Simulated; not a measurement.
Defect: interstitial N in hcp Ru, neutral cell. The step: N moves alone to another site; the atom moves 1.63 Å along (-0.67, -0.33, -0.10) of the unit cell; the moving atom starts with neighbours Ru at 1.85, 3 Ru at 1.88 Å and ends with 6 Ru at 2.01 Å. A PBE band (plane-wave PAW, a 2×2×2 k-point mesh shifted by half a step along c, 36 host sites, 32 SCF runs with any check of the saddle's order, static, no finite-size correction) gives a forward barrier of 1.16 eV. The saddle point's order was not checked, and it lies on a symmetry element of the cell, where a band can be held. Sites that were not tried may lie lower. The start lies 0.20 eV above the lowest site run (PBE). The order of the sites in energy changes with the mesh.

Single points at the band's start and saddle point can refine it. Rough cost of one point, in units of the band's mean SCF on the same machine:

```csv
Level,Cost of one point
"PBE, a 4×4×4 k-point mesh shifted by half a step along c",about 7
"r2SCAN at 500 eV, a 2×2×2 k-point mesh shifted by half a step along c",about 3
```

Question: Which of these move the barrier by more than 0.1 eV, and how far does each move it?

Answer: PBE, a 4×4×4 k-point mesh shifted by half a step along c: -0.23 eV; r2SCAN at 500 eV, a 2×2×2 k-point mesh shifted by half a step along c: +0.08 eV. Each functional is compared with PBE at the same k-points.

The program is a first-principles code.
